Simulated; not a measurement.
Cell and atoms of beta Ga2O3, N on a Ga site: The frame is taken from a snapshot of dynamics held at 600 K (mean kinetic temperature of the stretch 603 K), run with the CHGNet potential and a short-range wall. The name is that of the starting crystal, which the dynamics can distort; the cell is held at a set size, which can lie a per cent or two off the relaxed lattice, and any defect was built in by hand and is neutral. The stretch lasted under a few ps.

```yaml
crystal:
  lattice:
    - [12.59740, 0.00000, 0.00000]
    - [0.00000, 9.35605, 0.00000]
    - [-2.81457, 0.00000, 11.55099]
  atoms:
    - { symbol: Ga, position: [0.08728, 0.01049, 0.41595] }
    - { symbol: Ga, position: [0.41306, 0.17278, 0.10885] }
    - { symbol: Ga, position: [0.14954, 0.16336, 0.16140] }
    - { symbol: Ga, position: [0.32701, 0.00546, 0.33624] }
    - { symbol: O, position: [0.17011, 0.00617, 0.06519] }
    - { symbol: O, position: [0.33496, 0.15718, 0.45497] }
    - { symbol: O, position: [0.17559, 0.00901, 0.29639] }
    - { symbol: O, position: [0.31892, 0.18113, 0.21866] }
    - { symbol: O, position: [0.49570, 0.00296, 0.13101] }
    - { symbol: O, position: [0.00951, 0.16502, 0.37771] }
    - { symbol: Ga, position: [0.59269, 0.15743, 0.41010] }
    - { symbol: Ga, position: [0.89992, 0.99088, 0.09353] }
    - { symbol: Ga, position: [0.65568, 0.98166, 0.16673] }
    - { symbol: Ga, position: [0.85054, 0.16613, 0.34775] }
    - { symbol: O, position: [0.65829, 0.14670, 0.05968] }
    - { symbol: O, position: [0.82774, 0.99060, 0.44442] }
    - { symbol: O, position: [0.67951, 0.17206, 0.29552] }
    - { symbol: O, position: [0.82319, 0.99459, 0.22350] }
    - { symbol: O, position: [0.99028, 0.15317, 0.13987] }
    - { symbol: O, position: [0.50038, 0.99226, 0.36328] }
    - { symbol: Ga, position: [0.08091, 0.99292, 0.89144] }
    - { symbol: Ga, position: [0.41954, 0.17605, 0.60899] }
    - { symbol: Ga, position: [0.15669, 0.18044, 0.65807] }
    - { symbol: Ga, position: [0.33651, 0.00393, 0.84781] }
    - { symbol: O, position: [0.17061, 0.00831, 0.55601] }
    - { symbol: O, position: [0.34272, 0.16974, 0.94480] }
    - { symbol: O, position: [0.17182, 0.99901, 0.77897] }
    - { symbol: O, position: [0.32543, 0.17832, 0.71461] }
    - { symbol: O, position: [0.49643, 0.00337, 0.62478] }
    - { symbol: O, position: [0.00736, 0.17237, 0.85938] }
    - { symbol: Ga, position: [0.57608, 0.15828, 0.90701] }
    - { symbol: Ga, position: [0.90219, 0.99485, 0.59789] }
    - { symbol: Ga, position: [0.66293, 0.01151, 0.67991] }
    - { symbol: Ga, position: [0.83888, 0.19455, 0.83820] }
    - { symbol: O, position: [0.64201, 0.15796, 0.56949] }
    - { symbol: O, position: [0.86565, 0.00237, 0.93591] }
    - { symbol: O, position: [0.67232, 0.17258, 0.79903] }
    - { symbol: O, position: [0.82435, 0.02458, 0.71604] }
    - { symbol: O, position: [0.00178, 0.15451, 0.60344] }
    - { symbol: O, position: [0.50329, 0.98916, 0.87216] }
    - { symbol: Ga, position: [0.10366, 0.35083, 0.39628] }
    - { symbol: Ga, position: [0.40845, 0.50294, 0.10246] }
    - { symbol: Ga, position: [0.15612, 0.49800, 0.13747] }
    - { symbol: Ga, position: [0.34118, 0.31934, 0.35623] }
    - { symbol: O, position: [0.15320, 0.33139, 0.04360] }
    - { symbol: O, position: [0.33621, 0.50790, 0.43856] }
    - { symbol: O, position: [0.18508, 0.32802, 0.28740] }
    - { symbol: O, position: [0.31823, 0.48875, 0.21149] }
    - { symbol: O, position: [0.49151, 0.33416, 0.14677] }
    - { symbol: O, position: [0.00347, 0.49968, 0.37746] }
    - { symbol: Ga, position: [0.58745, 0.48688, 0.38864] }
    - { symbol: Ga, position: [0.92113, 0.33693, 0.11961] }
    - { symbol: Ga, position: [0.66196, 0.32558, 0.16636] }
    - { symbol: Ga, position: [0.84682, 0.49785, 0.35318] }
    - { symbol: O, position: [0.66236, 0.48661, 0.06723] }
    - { symbol: O, position: [0.83071, 0.32776, 0.45664] }
    - { symbol: O, position: [0.68515, 0.50261, 0.28691] }
    - { symbol: O, position: [0.82922, 0.32799, 0.21850] }
    - { symbol: O, position: [0.99919, 0.51051, 0.12959] }
    - { symbol: O, position: [0.50630, 0.32138, 0.39213] }
    - { symbol: Ga, position: [0.09262, 0.31769, 0.89573] }
    - { symbol: Ga, position: [0.41527, 0.54280, 0.59747] }
    - { symbol: Ga, position: [0.15758, 0.50271, 0.66088] }
    - { symbol: Ga, position: [0.34962, 0.32462, 0.84048] }
    - { symbol: O, position: [0.16540, 0.35801, 0.54700] }
    - { symbol: O, position: [0.33622, 0.47991, 0.94673] }
    - { symbol: O, position: [0.17053, 0.34509, 0.76862] }
    - { symbol: O, position: [0.32887, 0.52898, 0.72211] }
    - { symbol: O, position: [0.48702, 0.35946, 0.61982] }
    - { symbol: O, position: [0.00456, 0.49371, 0.87217] }
    - { symbol: Ga, position: [0.58681, 0.49707, 0.90591] }
    - { symbol: Ga, position: [0.91884, 0.31699, 0.60308] }
    - { symbol: Ga, position: [0.64666, 0.32984, 0.66768] }
    - { symbol: Ga, position: [0.84546, 0.49899, 0.85357] }
    - { symbol: O, position: [0.66180, 0.50292, 0.56336] }
    - { symbol: O, position: [0.86167, 0.33321, 0.96602] }
    - { symbol: O, position: [0.68220, 0.45849, 0.80578] }
    - { symbol: O, position: [0.83121, 0.32904, 0.71873] }
    - { symbol: O, position: [0.99129, 0.49261, 0.61957] }
    - { symbol: O, position: [0.50599, 0.33738, 0.86597] }
    - { symbol: Ga, position: [0.08639, 0.67404, 0.39150] }
    - { symbol: Ga, position: [0.40140, 0.84072, 0.08047] }
    - { symbol: Ga, position: [0.15925, 0.82820, 0.15979] }
    - { symbol: Ga, position: [0.33970, 0.65457, 0.33738] }
    - { symbol: O, position: [0.16415, 0.66341, 0.05233] }
    - { symbol: O, position: [0.34790, 0.82559, 0.42814] }
    - { symbol: O, position: [0.17505, 0.66999, 0.27963] }
    - { symbol: O, position: [0.32042, 0.83420, 0.20255] }
    - { symbol: O, position: [0.49510, 0.67612, 0.11718] }
    - { symbol: O, position: [0.01557, 0.84190, 0.38455] }
    - { symbol: Ga, position: [0.57944, 0.81656, 0.37795] }
    - { symbol: Ga, position: [0.90107, 0.67906, 0.09921] }
    - { symbol: Ga, position: [0.65807, 0.65590, 0.15887] }
    - { symbol: Ga, position: [0.86019, 0.83518, 0.34053] }
    - { symbol: O, position: [0.67697, 0.81085, 0.05983] }
    - { symbol: O, position: [0.84064, 0.67246, 0.44093] }
    - { symbol: O, position: [0.65588, 0.82172, 0.27281] }
    - { symbol: O, position: [0.82098, 0.69664, 0.21866] }
    - { symbol: O, position: [0.99853, 0.83214, 0.12081] }
    - { symbol: O, position: [0.49647, 0.64622, 0.36190] }
    - { symbol: Ga, position: [0.09100, 0.66321, 0.89794] }
    - { symbol: Ga, position: [0.39407, 0.86138, 0.59032] }
    - { symbol: Ga, position: [0.15552, 0.83272, 0.64697] }
    - { symbol: Ga, position: [0.34932, 0.66516, 0.84509] }
    - { symbol: O, position: [0.16152, 0.68570, 0.54200] }
    - { symbol: O, position: [0.33070, 0.83360, 0.93725] }
    - { symbol: O, position: [0.16833, 0.66470, 0.76804] }
    - { symbol: O, position: [0.31751, 0.84602, 0.70995] }
    - { symbol: O, position: [0.48974, 0.70526, 0.62379] }
    - { symbol: O, position: [0.00210, 0.82451, 0.86301] }
    - { symbol: Ga, position: [0.59989, 0.83316, 0.90899] }
    - { symbol: Ga, position: [0.91420, 0.67091, 0.60294] }
    - { symbol: N, position: [0.64217, 0.64321, 0.58184] }
    - { symbol: Ga, position: [0.84216, 0.82537, 0.83513] }
    - { symbol: O, position: [0.66648, 0.72774, 0.50966] }
    - { symbol: O, position: [0.83447, 0.66455, 0.94802] }
    - { symbol: O, position: [0.67606, 0.86023, 0.79109] }
    - { symbol: O, position: [0.83394, 0.66838, 0.71809] }
    - { symbol: O, position: [0.99476, 0.84618, 0.63228] }
    - { symbol: O, position: [0.52069, 0.65821, 0.88678] }
```

All values below come from PBE, scalar-relativistic without spin-orbit coupling (plane waves to 420 eV, PAW). Sampling: the zone centre alone; Fermi-Dirac width 0.01 eV; collinear spin, started from moments on atoms next to the defect (it ended at a net 0.0 μB; no other start was tried, so the spin state can be metastable).

Q: What static pressure (without the ions' kinetic part) does the frame have on this sampling and cutoff?

A: -1.61 GPa

Q: Give the forces on the atoms.

A: 
```json
[
 {"atom": "Ga1", "Fx": "1.86", "Fy": "-0.51", "Fz": "-1.90"},
 {"atom": "Ga2", "Fx": "-1.07", "Fy": "-0.85", "Fz": "0.14"},
 {"atom": "Ga3", "Fx": "0.26", "Fy": "-0.11", "Fz": "0.10"},
 {"atom": "Ga4", "Fx": "1.53", "Fy": "-1.09", "Fz": "0.34"},
 {"atom": "O5", "Fx": "-0.85", "Fy": "-0.68", "Fz": "-1.93"},
 {"atom": "O6", "Fx": "0.51", "Fy": "0.53", "Fz": "0.10"},
 {"atom": "O7", "Fx": "-1.14", "Fy": "-0.30", "Fz": "-0.72"},
 {"atom": "O8", "Fx": "1.08", "Fy": "-1.14", "Fz": "-0.08"},
 {"atom": "O9", "Fx": "-0.70", "Fy": "-0.43", "Fz": "-0.76"},
 {"atom": "O10", "Fx": "-1.16", "Fy": "2.76", "Fz": "-0.67"},
 {"atom": "Ga11", "Fx": "-0.13", "Fy": "-0.87", "Fz": "-1.22"},
 {"atom": "Ga12", "Fx": "0.72", "Fy": "0.88", "Fz": "0.76"},
 {"atom": "Ga13", "Fx": "0.35", "Fy": "0.54", "Fz": "-0.44"},
 {"atom": "Ga14", "Fx": "-0.70", "Fy": "0.07", "Fz": "-0.09"},
 {"atom": "O15", "Fx": "-0.16", "Fy": "0.72", "Fz": "0.43"},
 {"atom": "O16", "Fx": "0.22", "Fy": "0.17", "Fz": "-0.31"},
 {"atom": "O17", "Fx": "-0.33", "Fy": "-0.19", "Fz": "-0.16"},
 {"atom": "O18", "Fx": "0.48", "Fy": "0.19", "Fz": "-0.60"},
 {"atom": "O19", "Fx": "0.41", "Fy": "0.92", "Fz": "0.02"},
 {"atom": "O20", "Fx": "1.06", "Fy": "0.13", "Fz": "0.98"},
 {"atom": "Ga21", "Fx": "0.30", "Fy": "0.80", "Fz": "0.84"},
 {"atom": "Ga22", "Fx": "-0.47", "Fy": "0.58", "Fz": "-0.60"},
 {"atom": "Ga23", "Fx": "0.84", "Fy": "-0.84", "Fz": "-0.47"},
 {"atom": "Ga24", "Fx": "-0.08", "Fy": "-0.51", "Fz": "-1.71"},
 {"atom": "O25", "Fx": "0.55", "Fy": "0.11", "Fz": "1.91"},
 {"atom": "O26", "Fx": "0.14", "Fy": "-0.46", "Fz": "0.69"},
 {"atom": "O27", "Fx": "-0.20", "Fy": "0.70", "Fz": "0.95"},
 {"atom": "O28", "Fx": "0.28", "Fy": "-0.04", "Fz": "0.40"},
 {"atom": "O29", "Fx": "0.16", "Fy": "0.91", "Fz": "0.37"},
 {"atom": "O30", "Fx": "-0.96", "Fy": "-2.67", "Fz": "-0.65"},
 {"atom": "Ga31", "Fx": "1.34", "Fy": "0.83", "Fz": "-0.02"},
 {"atom": "Ga32", "Fx": "0.10", "Fy": "1.19", "Fz": "0.58"},
 {"atom": "Ga33", "Fx": "-1.03", "Fy": "-0.15", "Fz": "2.02"},
 {"atom": "Ga34", "Fx": "0.40", "Fy": "-1.85", "Fz": "1.70"},
 {"atom": "O35", "Fx": "0.78", "Fy": "1.04", "Fz": "-0.51"},
 {"atom": "O36", "Fx": "-0.78", "Fy": "-0.02", "Fz": "0.01"},
 {"atom": "O37", "Fx": "-0.13", "Fy": "-0.47", "Fz": "-0.60"},
 {"atom": "O38", "Fx": "0.17", "Fy": "-1.10", "Fz": "-1.26"},
 {"atom": "O39", "Fx": "-0.90", "Fy": "0.17", "Fz": "0.69"},
 {"atom": "O40", "Fx": "-0.96", "Fy": "0.02", "Fz": "0.09"},
 {"atom": "Ga41", "Fx": "-1.01", "Fy": "-1.35", "Fz": "-0.56"},
 {"atom": "Ga42", "Fx": "-0.16", "Fy": "0.18", "Fz": "0.31"},
 {"atom": "Ga43", "Fx": "0.22", "Fy": "-0.18", "Fz": "1.09"},
 {"atom": "Ga44", "Fx": "0.30", "Fy": "0.97", "Fz": "-0.52"},
 {"atom": "O45", "Fx": "0.32", "Fy": "-0.44", "Fz": "2.66"},
 {"atom": "O46", "Fx": "-0.01", "Fy": "-1.48", "Fz": "1.61"},
 {"atom": "O47", "Fx": "-1.69", "Fy": "0.25", "Fz": "-0.44"},
 {"atom": "O48", "Fx": "0.52", "Fy": "0.87", "Fz": "-0.40"},
 {"atom": "O49", "Fx": "1.46", "Fy": "0.84", "Fz": "-0.09"},
 {"atom": "O50", "Fx": "0.11", "Fy": "0.72", "Fz": "-0.66"},
 {"atom": "Ga51", "Fx": "-0.03", "Fy": "-0.26", "Fz": "-0.68"},
 {"atom": "Ga52", "Fx": "0.79", "Fy": "-0.53", "Fz": "-0.50"},
 {"atom": "Ga53", "Fx": "-0.07", "Fy": "-0.81", "Fz": "-0.18"},
 {"atom": "Ga54", "Fx": "-0.30", "Fy": "-0.29", "Fz": "0.41"},
 {"atom": "O55", "Fx": "-0.18", "Fy": "0.03", "Fz": "-0.72"},
 {"atom": "O56", "Fx": "0.25", "Fy": "0.14", "Fz": "-1.41"},
 {"atom": "O57", "Fx": "-0.98", "Fy": "-0.46", "Fz": "0.58"},
 {"atom": "O58", "Fx": "-0.66", "Fy": "0.23", "Fz": "1.36"},
 {"atom": "O59", "Fx": "-0.63", "Fy": "-0.10", "Fz": "0.43"},
 {"atom": "O60", "Fx": "0.39", "Fy": "0.59", "Fz": "-0.39"},
 {"atom": "Ga61", "Fx": "0.34", "Fy": "3.31", "Fz": "-1.61"},
 {"atom": "Ga62", "Fx": "-1.45", "Fy": "-1.60", "Fz": "0.22"},
 {"atom": "Ga63", "Fx": "0.05", "Fy": "1.16", "Fz": "-0.75"},
 {"atom": "Ga64", "Fx": "-0.57", "Fy": "1.38", "Fz": "-0.29"},
 {"atom": "O65", "Fx": "0.31", "Fy": "-1.02", "Fz": "1.56"},
 {"atom": "O66", "Fx": "0.33", "Fy": "1.34", "Fz": "-0.22"},
 {"atom": "O67", "Fx": "-0.08", "Fy": "-1.37", "Fz": "1.29"},
 {"atom": "O68", "Fx": "0.85", "Fy": "-1.07", "Fz": "-0.99"},
 {"atom": "O69", "Fx": "0.41", "Fy": "-0.67", "Fz": "0.43"},
 {"atom": "O70", "Fx": "0.84", "Fy": "0.24", "Fz": "0.09"},
 {"atom": "Ga71", "Fx": "3.13", "Fy": "-1.96", "Fz": "0.20"},
 {"atom": "Ga72", "Fx": "-0.47", "Fy": "1.29", "Fz": "0.86"},
 {"atom": "Ga73", "Fx": "-0.08", "Fy": "0.74", "Fz": "2.15"},
 {"atom": "Ga74", "Fx": "-0.47", "Fy": "0.07", "Fz": "-0.66"},
 {"atom": "O75", "Fx": "-0.16", "Fy": "0.95", "Fz": "-2.79"},
 {"atom": "O76", "Fx": "-0.53", "Fy": "-0.03", "Fz": "-2.04"},
 {"atom": "O77", "Fx": "0.40", "Fy": "0.53", "Fz": "-0.06"},
 {"atom": "O78", "Fx": "-0.27", "Fy": "0.40", "Fz": "-0.84"},
 {"atom": "O79", "Fx": "0.35", "Fy": "0.75", "Fz": "0.13"},
 {"atom": "O80", "Fx": "-0.94", "Fy": "-1.91", "Fz": "0.26"},
 {"atom": "Ga81", "Fx": "1.21", "Fy": "-1.11", "Fz": "-0.32"},
 {"atom": "Ga82", "Fx": "0.59", "Fy": "-0.14", "Fz": "4.63"},
 {"atom": "Ga83", "Fx": "0.31", "Fy": "0.47", "Fz": "-0.14"},
 {"atom": "Ga84", "Fx": "-0.57", "Fy": "0.94", "Fz": "-1.31"},
 {"atom": "O85", "Fx": "0.22", "Fy": "0.71", "Fz": "-0.79"},
 {"atom": "O86", "Fx": "-0.47", "Fy": "1.32", "Fz": "0.88"},
 {"atom": "O87", "Fx": "-0.67", "Fy": "0.00", "Fz": "0.04"},
 {"atom": "O88", "Fx": "0.51", "Fy": "0.00", "Fz": "-0.09"},
 {"atom": "O89", "Fx": "-0.99", "Fy": "-0.90", "Fz": "-0.10"},
 {"atom": "O90", "Fx": "-1.52", "Fy": "0.10", "Fz": "-0.98"},
 {"atom": "Ga91", "Fx": "-2.97", "Fy": "0.97", "Fz": "-0.81"},
 {"atom": "Ga92", "Fx": "0.82", "Fy": "-1.00", "Fz": "1.10"},
 {"atom": "Ga93", "Fx": "-0.24", "Fy": "0.44", "Fz": "0.08"},
 {"atom": "Ga94", "Fx": "-1.12", "Fy": "0.16", "Fz": "0.39"},
 {"atom": "O95", "Fx": "-0.38", "Fy": "1.72", "Fz": "-0.45"},
 {"atom": "O96", "Fx": "0.78", "Fy": "-0.10", "Fz": "0.68"},
 {"atom": "O97", "Fx": "1.50", "Fy": "0.39", "Fz": "-0.72"},
 {"atom": "O98", "Fx": "1.40", "Fy": "-1.79", "Fz": "-0.54"},
 {"atom": "O99", "Fx": "-0.75", "Fy": "0.25", "Fz": "0.34"},
 {"atom": "O100", "Fx": "0.83", "Fy": "-0.05", "Fz": "-0.18"},
 {"atom": "Ga101", "Fx": "-0.23", "Fy": "-0.82", "Fz": "-1.40"},
 {"atom": "Ga102", "Fx": "-0.02", "Fy": "-1.53", "Fz": "-0.15"},
 {"atom": "Ga103", "Fx": "0.23", "Fy": "0.79", "Fz": "0.97"},
 {"atom": "Ga104", "Fx": "-0.21", "Fy": "-0.47", "Fz": "-0.84"},
 {"atom": "O105", "Fx": "0.03", "Fy": "-1.19", "Fz": "0.69"},
 {"atom": "O106", "Fx": "-0.42", "Fy": "-0.65", "Fz": "-2.07"},
 {"atom": "O107", "Fx": "-0.63", "Fy": "0.43", "Fz": "1.51"},
 {"atom": "O108", "Fx": "0.54", "Fy": "0.11", "Fz": "0.45"},
 {"atom": "O109", "Fx": "-0.46", "Fy": "-0.23", "Fz": "-0.07"},
 {"atom": "O110", "Fx": "0.63", "Fy": "0.22", "Fz": "0.50"},
 {"atom": "Ga111", "Fx": "0.30", "Fy": "-0.54", "Fz": "-1.26"},
 {"atom": "Ga112", "Fx": "-0.07", "Fy": "-0.77", "Fz": "0.51"},
 {"atom": "N113", "Fx": "1.10", "Fy": "0.43", "Fz": "3.39"},
 {"atom": "Ga114", "Fx": "-0.77", "Fy": "0.03", "Fz": "-0.17"},
 {"atom": "O115", "Fx": "0.20", "Fy": "-0.83", "Fz": "0.44"},
 {"atom": "O116", "Fx": "-0.19", "Fy": "0.36", "Fz": "-0.85"},
 {"atom": "O117", "Fx": "0.81", "Fy": "-0.09", "Fz": "0.19"},
 {"atom": "O118", "Fx": "0.21", "Fy": "0.31", "Fz": "0.45"},
 {"atom": "O119", "Fx": "0.32", "Fy": "-1.46", "Fz": "-0.36"},
 {"atom": "O120", "Fx": "-2.30", "Fy": "3.07", "Fz": "-0.89"}
]
```
(forces in eV/Å)
